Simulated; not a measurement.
Time series of an NVE run of Li3OCl (antiperovskite; a metastable compound), cell Li81Cl27O27, started from the crystal [in the run: it stayed crystalline; density 1.92 g/cm³, volume +5 % from the start crystal's]. Method: PBE (plane waves, PAW). Free energies are counted from the first row's. On the run's last frame a denser k-mesh moved the forces by 0.002 eV/Å rms, the static pressure by -0.04 GPa and the free energy by -1 meV/atom, which is about how far such values are converged.

| t (fs) | F − F0 (eV) | E_kin (eV) | P (GPa) |
|---|---|---|---|
| 0.0 | 0.000 | 12.469 | -0.04 |
| 72.0 | 0.916 | 11.557 | 0.05 |
| 144.0 | -0.046 | 12.516 | -0.06 |
| 216.0 | 1.011 | 11.462 | -0.05 |
| 288.0 | 0.011 | 12.457 | -0.15 |
| 360.0 | 0.316 | 12.152 | 0.00 |
| 432.0 | -0.403 | 12.872 | -0.25 |
| 504.0 | 1.426 | 11.045 | 0.21 |
| 576.0 | 1.006 | 11.466 | 0.26 |
| 648.0 | -0.014 | 12.484 | -0.15 |
| 720.0 | 2.066 | 10.412 | 0.42 |
| 792.0 | 0.783 | 11.687 | 0.07 |
| 864.0 | 0.077 | 12.393 | 0.05 |
| 936.0 | 1.235 | 11.238 | 0.17 |
| 1008.0 | 0.738 | 11.731 | 0.04 |
| 1080.0 | 0.780 | 11.692 | 0.29 |
| 1152.0 | 0.504 | 11.967 | -0.01 |
| 1224.0 | 0.695 | 11.776 | 0.20 |
| 1296.0 | 0.422 | 12.049 | 0.07 |
| 1368.0 | 0.852 | 11.619 | 0.15 |
| 1440.0 | 0.109 | 12.363 | 0.05 |
| 1512.0 | 0.871 | 11.603 | -0.03 |
| 1584.0 | 1.542 | 10.933 | 0.14 |
| 1656.0 | 1.301 | 11.176 | 0.13 |
| 1728.0 | 0.930 | 11.543 | 0.29 |
| 1800.0 | 0.305 | 12.166 | 0.08 |
| 1872.0 | 0.997 | 11.473 | 0.01 |
| 1944.0 | 0.366 | 12.105 | 0.18 |
| 2016.0 | 0.146 | 12.323 | -0.09 |
| 2088.0 | 0.605 | 11.867 | 0.28 |
| 2160.0 | 0.074 | 12.394 | -0.06 |
| 2232.0 | 0.802 | 11.671 | -0.07 |
| 2304.0 | 0.148 | 12.321 | 0.01 |
| 2376.0 | 0.763 | 11.708 | 0.17 |
| 2448.0 | 1.244 | 11.232 | 0.14 |
| 2520.0 | 1.000 | 11.472 | 0.11 |
| 2592.0 | -0.120 | 12.587 | -0.17 |
| 2664.0 | 0.432 | 12.038 | -0.01 |
| 2736.0 | 0.243 | 12.228 | -0.03 |
| 2808.0 | 0.100 | 12.370 | 0.21 |
| 2880.0 | -0.044 | 12.513 | -0.05 |
| 2952.0 | 0.367 | 12.105 | -0.07 |
| 3024.0 | 0.385 | 12.087 | -0.16 |
| 3096.0 | 0.881 | 11.593 | -0.20 |
| 3168.0 | 0.669 | 11.802 | 0.13 |
| 3240.0 | 0.175 | 12.297 | 0.03 |
| 3312.0 | 1.220 | 11.252 | 0.12 |
| 3384.0 | 1.041 | 11.430 | -0.16 |
| 3456.0 | -0.063 | 12.532 | -0.16 |
| 3528.0 | 0.514 | 11.958 | -0.01 |
| 3600.0 | 0.260 | 12.211 | -0.14 |
| 3672.0 | 0.231 | 12.240 | 0.13 |
| 3744.0 | 1.294 | 11.180 | 0.19 |

Problem. Estimate the mean temperature and pressure of the run and judge its energy conservation.

Solution. With 3N − 3 = 402 degrees of freedom, T = 2⟨E_kin⟩/((3N − 3)k_B) = 686 K over all steps; mean pressure 0.04 ± 0.02 GPa; F + E_kin drifts by 0.00 meV/atom per ps, negligible against the kinetic energy of 88 meV/atom.
